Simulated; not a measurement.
Defect: Be vacancy in wurtzite BeO, charge state -2. The step: one Be atom jumps into the vacancy from a nearby Be site; the atom moves 2.60 Å along (-0.64, -0.32, 0.48) of the unit cell; the moving atom starts with neighbours O at 1.56, O at 1.66, 2 O at 1.70 Å and ends with O at 1.55, 2 O at 1.67, O at 1.73 Å. DFT values are from the program (plane-wave PAW, 420 eV unless said) in a cell of 72 host sites, spin-restricted, static, with no finite-size correction. The charge state is imposed; whether it is stable for some Fermi level was not computed. Forms of the defect that were not tried may lie lower. For the PBE band: the saddle point's order was not checked.

| Level | Forward barrier (eV) | Cost of the band or of the saddle's single point |
|---|---|---|
| CHGNet universal potential (has no charge state), its own band | 1.24 | - |
| PBE, the Γ point alone, band relaxed | 1.58 | very roughly 4 core-minutes |
| PBE, a 2×2×2 k-point mesh shifted by half a step along c, same geometries | 1.54 | about 50 core-seconds (a rough figure) |
| r2SCAN at 500 eV, the Γ point alone, same geometries | 1.61 | around 30 core-seconds (rough) |

The program is an electronic-structure code.
